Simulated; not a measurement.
**GaN (model structure, from the CsCl type, Pm-3m, No. 221): properties by level of theory**

```csv
level (code),equilibrium lattice constant a (Å),formation enthalpy (eV/atom)
PBE,2.741,1.180
PBE-D3(BJ),2.714,1.044
r²SCAN,2.699,1.169
```

The program's density-functional and Hartree–Fock values are scalar-relativistic unless marked +SOC, with PAW data made under PBE.

The computed numbers hold no vibrational or temperature effects. Formation enthalpies are taken from α-Ga and N₂ gas at the same level. A second code gives them about 0.08 eV per N atom lower, so the small difference between PBE and r²SCAN here isn't significant.

A model structure was made by putting elements into a prototype or built by hand; it is no filed structure, need not be a known phase, and can be a saddle point held by its symmetry.

The program is a quantum-chemistry and plane-wave code.
